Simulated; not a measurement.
Cost and result by functional for the adsorption energy of NH2 on the 1x1 (111) surface of fcc Cu, one in a 2x2 cell, started at the site 'bridge Cu-Cu (span 2.6 Å)', in the program (plane waves, PAW). Single points on the PBE structure, on one kind of machine; costs are rough ratios of the slab run's core time (references not counted) to the cheapest single point. r2SCAN's cost holds its higher cutoff (500 against 420 eV). Differences are taken against r2SCAN for comparison alone: no measured value is at hand, so the table doesn't rank accuracy.

Slab: 19 atoms, 6.2 Å thick at the start under the adsorbate (thin: gaps and levels are the slab's own); k 6x6x1, smearing 0.1 eV, dipole-corrected; 8 atoms held, the rest relaxed; no symmetry held; spin-polarised, no spin-orbit, no U, no dispersion correction. The starting moment vanished. At the end it is bonded to 2 Cu. In PBE it is, or lies within 0.03 eV of, the lowest of the starts that converged. These notes are the PBE run's. r2SCAN: The program's check for a lower electronic state was not made. Adsorption energies are against NH3(g) − ½ H2(g). A negative adsorption energy means that the adsorbate is more stable on the surface than in its reference.

| functional | relative cost | adsorption energy (eV) | less r2SCAN (eV) |
|---|---|---|---|
| RPBE | 1 | 0.64 | 0.48 |
| r2SCAN | 2 | 0.16 | 0.00 |
| PBE (the relaxed run's value) | – | 0.41 | 0.24 |

The values span 0.48 eV, while the single points' costs differ by a factor of roughly 2. Differences are of unrounded values.

The program is a first-principles code.
